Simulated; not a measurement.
Starting structure for H on the 1x1 (100) surface of rock-salt ZrC (cut with top plane C + Zr), one in a 2x2 cell, started at the site 'bridge C-Zr (span 2.4 Å)'.

Host crystal: rock-salt ZrC, a metal or without a clear band gap (PBE).

```
CELL_PARAMETERS angstrom
      6.65939     0.00000     0.00000
      0.00000     6.65939     0.00000
      0.00000     0.00000    26.50000
ATOMIC_POSITIONS crystal
  C  0.00000 0.00000 0.36717
  C  0.00000 0.50000 0.36717
  C  0.50000 0.00000 0.36717
  C  0.50000 0.50000 0.36717
  Zr 0.25000 0.25000 0.37017
  Zr 0.25000 0.75000 0.37017
  Zr 0.75000 0.25000 0.37017
  Zr 0.75000 0.75000 0.37017
  C  0.25000 0.25000 0.45525
  C  0.25000 0.75000 0.45525
  C  0.75000 0.25000 0.45525
  C  0.75000 0.75000 0.45525
  Zr 0.00000 0.00000 0.45625
  Zr 0.00000 0.50000 0.45625
  Zr 0.50000 0.00000 0.45625
  Zr 0.50000 0.50000 0.45625
  C  0.00000 0.00000 0.54475
  C  0.00000 0.50000 0.54475
  C  0.50000 0.00000 0.54475
  C  0.50000 0.50000 0.54475
  Zr 0.25000 0.25000 0.54375
  Zr 0.25000 0.75000 0.54375
  Zr 0.75000 0.25000 0.54375
  Zr 0.75000 0.75000 0.54375
  C  0.25000 0.25000 0.63283
  C  0.25000 0.75000 0.63283
  C  0.75000 0.25000 0.63283
  C  0.75000 0.75000 0.63283
  Zr 0.00000 0.00000 0.62983
  Zr 0.00000 0.50000 0.62983
  Zr 0.50000 0.00000 0.62983
  Zr 0.50000 0.50000 0.62983
  H  0.12500 0.12500 0.69622
```

Calculation: PBE (plane waves to 420 eV, PAW).

Model: 33-atom slab, 7.0 Å thick at the start under the adsorbate (thin: gaps and levels are the slab's own), 4x4x1 mesh, Fermi-Dirac 0.1 eV, dipole correction, 16 atoms held, the rest relaxed; symmetry of the start imposed; no spin, no spin-orbit, no U, no dispersion correction. Held atoms (counted from 1): 1, 2, 3, 4, 5, 6, 7, 8, 9, 10, 11, 12, 13, 14, 15, 16.

Question: Which atoms move most when this structure relaxes, how far, and what energy is gained?

Answer: the energy falls by 1.97 eV. At the end it is bonded to C. In PBE it is, or lies within 0.03 eV of, the lowest of the starts that converged. Moves over a fifth of the largest (Å, atoms counted from 1):

```
atom    Δx    Δy     Δz
----  ----  ----  -----
H33   0.72  0.72  -0.51
```

Path of the relaxation:

| step | E − E_final (eV) | largest force component (eV/Å) |
|---|---|---|
| 1 | 1.969 | 0.967 |
| 2 | 1.736 | 0.859 |
| 3 | 1.362 | 1.677 |
| 4 | 0.692 | 1.989 |
| 6 | 0.044 | 1.017 |
| 7 | 0.004 | 0.184 |
| 8 | 0.002 | 0.090 |
| 9 | 0.000 | 0.020 |
